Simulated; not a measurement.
Response to strain in Mg2Ge

Base system: Mg2Ge in the anti-fluorite structure (space group Fm-3m, No. 225).

```xyz
3
Lattice="0.0000 3.2106 3.2106 3.2106 0.0000 3.2106 3.2106 3.2106 0.0000" Properties=species:S:1:pos:R:3 pbc="T T T"
Mg     1.6053     1.6053     1.6053
Mg     4.8159     4.8159     4.8159
Ge     0.0000     0.0000     0.0000
```

Cartesian axes are those of the cell as printed.

Strains are applied to the cell and any free atomic positions relax; under biaxial strain the out-of-plane vector relaxes too.

Computed with Kohn–Sham DFT with the PBE functional, run with PAW and 420 eV plane waves, without spin-orbit coupling.

Candidates:
(a) biaxial strain +2.00 %, plane normal [001], relaxed out of plane
(b) biaxial strain −0.50 %, plane normal [001], relaxed out of plane
(c) biaxial strain +2.50 %, plane normal [001], relaxed out of plane

Notes on the quantities. energy relative to the base: free energy F.

### Question
Order them by energy relative to the base, lowest first.

### Answer
(b) biaxial strain −0.50 %, plane normal [001], relaxed out of plane (+0.4 meV/atom), (a) biaxial strain +2.00 %, plane normal [001], relaxed out of plane (+6.3 meV/atom), (c) biaxial strain +2.50 %, plane normal [001], relaxed out of plane (+9.8 meV/atom)

No phonon test of stability was made. The final runs are not spin-polarised.
